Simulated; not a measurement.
Start of a relaxation of (PbSe)1/(PbTe)9 rock salt (110) superlattice on PbSe:

```xyz
20
Lattice="4.3973 0.0000 0.0000 0.0000 6.2146 0.0000 0.0000 0.0000 23.8826" Properties=species:S:1:pos:R:3 pbc="T T T"
Pb     0.0000     0.0000     0.0000
Se     0.0000     3.1073     0.0000
Pb     2.1987     3.1073     2.3040
Te     2.1987     0.0000     2.3040
Pb     0.0000     0.0000     4.7133
Te     0.0000     3.1073     4.7133
Pb     2.1987     3.1073     7.1227
Te     2.1987     0.0000     7.1227
Pb     0.0000     0.0000     9.5320
Te     0.0000     3.1073     9.5320
Pb     2.1987     3.1073    11.9413
Te     2.1987     0.0000    11.9413
Pb     0.0000     0.0000    14.3507
Te     0.0000     3.1073    14.3507
Pb     2.1987     3.1073    16.7600
Te     2.1987     0.0000    16.7600
Pb     0.0000     0.0000    19.1693
Te     0.0000     3.1073    19.1693
Pb     2.1987     3.1073    21.5786
Te     2.1987     0.0000    21.5786
```

The numbers are results of PBE (plane waves to 420 eV, PAW), not measurements. Spin–orbit coupling is left out. Its k-point mesh 7×5×2, Fermi–Dirac width 0.01 eV.

Held fixed: cell quantities a, b, angles; free forces relaxed under 0.02 eV/Å.

**Question.** What does it relax into, and how much energy is released?

**Answer.** The energy falls by 0.049 eV, and the end has space group Pmmm, which the start had and the run cannot lower.

```xyz
20
Lattice="4.3973 0.0000 0.0000 0.0000 6.2146 0.0000 0.0000 0.0000 23.9194" Properties=species:S:1:pos:R:3 pbc="T T T"
Pb     0.0000     0.0000     0.0000
Se     0.0000     3.1073     0.0000
Pb     2.1987     3.1073     2.2088
Te     2.1987     0.0000     2.3805
Pb     0.0000     0.0000     4.7733
Te     0.0000     3.1073     4.6669
Pb     2.1987     3.1073     7.0978
Te     2.1987     0.0000     7.1626
Pb     0.0000     0.0000     9.5621
Te     0.0000     3.1073     9.5326
Pb     2.1987     3.1073    11.9597
Te     2.1987     0.0000    11.9597
Pb     0.0000     0.0000    14.3573
Te     0.0000     3.1073    14.3868
Pb     2.1987     3.1073    16.8216
Te     2.1987     0.0000    16.7567
Pb     0.0000     0.0000    19.1460
Te     0.0000     3.1073    19.2525
Pb     2.1987     3.1073    21.7106
Te     2.1987     0.0000    21.5389
```
